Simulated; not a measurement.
Take MgS in the rock salt structure (space group Fm-3m, No. 225) as the base.

```
CELL_PARAMETERS angstrom
      0.00000     2.61485     2.61485
      2.61485     0.00000     2.61485
      2.61485     2.61485     0.00000
ATOMIC_POSITIONS crystal
  S  0.00000 0.00000 0.00000
  Mg 0.50000 0.50000 0.50000
```

Cartesian axes are those of the cell as printed.

Method: PBE, PAW, cutoff 420 eV, without spin-orbit coupling.

Strains are applied to the cell and any free atomic positions relax; under biaxial strain the out-of-plane vector relaxes too.

One change was made to it. Results:

```csv
quantity,base,after
smallest direct gap,3.60 eV,3.33 eV
band gap,2.76 eV,2.43 eV
"valence-band top at Γ (three highest levels, from the VBM)","0.00, 0.00, 0.00 eV","0.00, -0.24, -0.45 eV"
energy relative to the base (free energy F),0 meV/atom,+7.6 meV/atom
```

Question: Which of these changes matches the shifts?
(A) tensor shear ε_xz = +2.51 %
(B) tensor shear ε_xy = −1.11 %
(C) biaxial strain −0.81 %, plane normal [111], relaxed out of plane
(D) biaxial strain +2.28 %, plane normal [001], relaxed out of plane
(E) biaxial strain −1.39 %, plane normal [110], relaxed out of plane

Answer: A, tensor shear ε_xz = +2.51 %. For comparison, the band gap in the other runs: tensor shear ε_xy = −1.11 % gives 2.64 eV; biaxial strain −1.39 %, plane normal [110], relaxed out of plane gives 2.63 eV; biaxial strain +2.28 %, plane normal [001], relaxed out of plane gives 2.54 eV; biaxial strain −0.81 %, plane normal [111], relaxed out of plane gives 2.74 eV.

No phonon test of stability was made.
